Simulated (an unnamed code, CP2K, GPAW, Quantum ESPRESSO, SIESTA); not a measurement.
**Code comparison for Mg₃Sb₂ (P-3m1, 5 atoms in the cell)**

Self-consistent single point.

```
Mg3Sb2
1.0
    2.28000    -3.94908     0.00000
    2.28000     3.94908     0.00000
    0.00000     0.00000     7.23000
Mg Sb
3 2
Direct
  0.00000   0.00000   0.00000
  0.33333   0.66667   0.63400
  0.66667   0.33333   0.36600
  0.33333   0.66667   0.22800
  0.66667   0.33333   0.77200
```

Shared settings, as the unnamed code writes them: kpoints.mp_grid.grid = 5 5 3; scf.occupations.method = fermi_dirac; scf.occupations.width = 0.02 eV. Potentials and cutoffs stand in the table.

| code | model | pressure (GPa) | largest force (eV/Å) | gap on the mesh (eV) | cutoff |
|---|---|---|---|---|---|
| CP2K | PBEsol, GPW, DZVP-MOLOPT-SR-GTH basis, GTH-PBE potentials (GTH_POTENTIALS) | 1.88 | 0.681 | – | grid 1000 Ry |
| GPAW | PBEsol, GPAW PAW datasets PBEsol (made by gpaw-setup) | -0.39 | 0.108 | 0.148 | 800 eV |
| unnamed code | PBEsol, default PAW files made with PBE | -0.34 | 0.116 | 0.135 | default |
| Quantum ESPRESSO | PBEsol, GBRV 1.5 ultrasoft (PBESOL) pseudopotentials | -0.35 | 0.112 | 0.140 | 40 Ry |
| SIESTA | GGA PBEsol, numerical atomic orbitals DZP, PseudoDojo PBEsol standard norm-conserving potentials (rewritten from UPF to PSML) | 1.86 | 0.381 | – | grid 350 Ry |

Size of the force on each atom (eV/Å): Sizes of forces hide their directions.

| code | Mg1 | Mg2 | Mg3 | Sb4 | Sb5 |
|---|---|---|---|---|---|
| CP2K | 0.000 | 0.681 | 0.681 | 0.229 | 0.229 |
| GPAW | 0.000 | 0.023 | 0.023 | 0.108 | 0.108 |
| unnamed code | 0.000 | 0.024 | 0.024 | 0.116 | 0.116 |
| Quantum ESPRESSO | 0.000 | 0.024 | 0.024 | 0.112 | 0.112 |
| SIESTA | 0.000 | 0.079 | 0.079 | 0.381 | 0.381 |

A dash marks a value that a program does not give, or that is left out as unsure.

No gap is tabulated for CP2K and SIESTA: it is not read from that output, or partly filled or unconverged empty levels leave it unsure.

Gaps are read on the mesh.

On the unnamed code's run: spin-orbit coupling is off.

The spread over the programs that give each value: pressure within 2.27 GPa; largest force within 0.573 eV/Å; gap on the mesh within 0.013 eV.

CP2K and SIESTA use small atom-centred bases, whose incompleteness enters pressures, forces and empty levels differently from a plane-wave cutoff. The unnamed code's pressure is given at a fixed set of plane waves, as the other plane-wave codes print theirs. In the pressure, CP2K (by 2.23) and SIESTA (by 2.21) lie more than 1 GPa from the median of the plane-wave programs. In the force vectors, CP2K (by 0.657) and SIESTA (by 0.269) lie more than 0.08 eV/Å from the median of the plane-wave programs.

The starting cell has typed, rounded lattice constants, without a prior relaxation at this level.

Left out of this page: Elk (not drawn, or without a comparable value).

Keys are those of the unnamed code.
